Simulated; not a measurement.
The parent structure is MgTe in the zinc blende structure (space group F-43m, No. 216; a = 6.438 Å).

Structures relaxed with DFT with PBEsol, PAW potentials and a 420 eV plane-wave cutoff, spin-orbit coupling left out, earlier PAW set.

Base:

Simulated powder pattern, Cu Kα, λ = 1.54184 Å (kinematic, ideal powder, no thermal factors, no anomalous dispersion; the 8 strongest lines at most, above 2 %, up to 2θ = 90°):

```json
[
 {"2θ (°)": "23.94", "I/Imax (%)": "100", "hkl": "(111)"},
 {"2θ (°)": "27.71", "I/Imax (%)": "31", "hkl": "(200)"},
 {"2θ (°)": "39.59", "I/Imax (%)": "55", "hkl": "(220)"},
 {"2θ (°)": "46.80", "I/Imax (%)": "49", "hkl": "(311)"},
 {"2θ (°)": "62.92", "I/Imax (%)": "20", "hkl": "(331)"},
 {"2θ (°)": "64.75", "I/Imax (%)": "11", "hkl": "(420)"},
 {"2θ (°)": "71.83", "I/Imax (%)": "18", "hkl": "(422)"},
 {"2θ (°)": "76.95", "I/Imax (%)": "15", "hkl": "(511)"}
]
```

The change: Se takes the place of Te on all its sites; the structure is relaxed again.

After the change:

Simulated powder pattern, Cu Kα, λ = 1.54184 Å (kinematic, ideal powder, no thermal factors, no anomalous dispersion; the 8 strongest lines at most, above 2 %, up to 2θ = 90°):

```
2θ (°)  I/Imax (%)    hkl
------  ----------  -----
26.00          100  (111)
30.11           21  (200)
43.10           59  (220)
51.02           45  (311)
62.59          9.6  (400)
68.95           18  (331)
79.01           19  (422)
84.87           14  (511)
```

The indices refer to each structure's own conventional cell; one index is shown for lines that coincide.

Stability against distortions was not tested. For MgSe in this form, whether it has been made was not checked. This is not the structure that MgSe has at room temperature and ambient pressure.
